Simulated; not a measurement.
# A computed series for ZrS2: response to strain

Consider ZrS$_{2}$ in the CdI2 type structure (space group P-3m1, No. 164; layered, stacked along the Cartesian z axis).

```xyz
3
Lattice="3.6348 0.0000 0.0000 -1.8174 3.1479 0.0000 0.0000 0.0000 5.7196" Properties=species:S:1:pos:R:3 pbc="T T T"
Zr     0.0000     0.0000     0.0000
S      0.0000     2.0986     1.4604
S      1.8174     1.0493     4.2592
```

Cartesian axes are those of the cell as printed.

Strains are applied to the cell and any free atomic positions relax.

Calculations: PBE-D3(BJ), PAW, 420 eV (no spin-orbit coupling).

Notes on the quantities. energy relative to the base: free energy F.

```csv
uniaxial strain ε_xx (%),energy relative to the base (meV/atom)
0,0.0
0.5,0.2
1,0.9
1.5,2.0
2,3.6
2.5,?
3,7.9
```

Problem. Fit ΔE = Aε² + Bε³ (ε in %) to the rows shown and predict the withheld row.

Solution. Least squares on the printed values gives A = 0.922 and B = -0.014 meV/atom (largest residual 0.0 meV/atom); this predicts 5.5 meV/atom, and the run gives 5.6 meV/atom, in agreement.

No phonon test of stability was made.
